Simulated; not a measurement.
# What Mg → Sr does to Mg

Base system: Mg in the hcp (Mg type) structure (space group P6_3/mmc, No. 194; a = 3.1663 Å, c = 5.1882 Å).

It is then changed as follows: every Mg is replaced by Sr; the structure is relaxed again.

Calculations: unnamed code, PBEsol, PAW, cutoff 420 eV, no spin-orbit coupling, earlier PAW set. Settings: 13×13×7 k-points, 0.05 eV Fermi–Dirac smearing, for the changed cell.

```
quantity                                     base             changed        shift
-----------------------------  ------------------  ------------------  -----------
volume per atom                          22.52 Å³            52.34 Å³    +29.82 Å³
density                                1.79 g/cm³          2.78 g/cm³  +0.99 g/cm³
lattice parameter a                       3.166 Å             4.190 Å    +1.0235 Å
c/a ratio                                   1.639               1.643      +0.0049
space group                    P6_3/mmc (No. 194)  P6_3/mmc (No. 194)            –
shortest interatomic distance             3.166 Å             4.190 Å    +1.0235 Å
band gap                                     zero                zero            –
```

Cost of the whole job for the changed cell (relaxation, final SCF and bands): about 40 core-seconds (a rough figure).

The c/a ratio of Mg changes with the k-mesh by more than the shift in the table, so that shift says nothing about Mg against Sr.

No phonon test of stability was made. This is not the structure that Sr has at room temperature and ambient pressure.
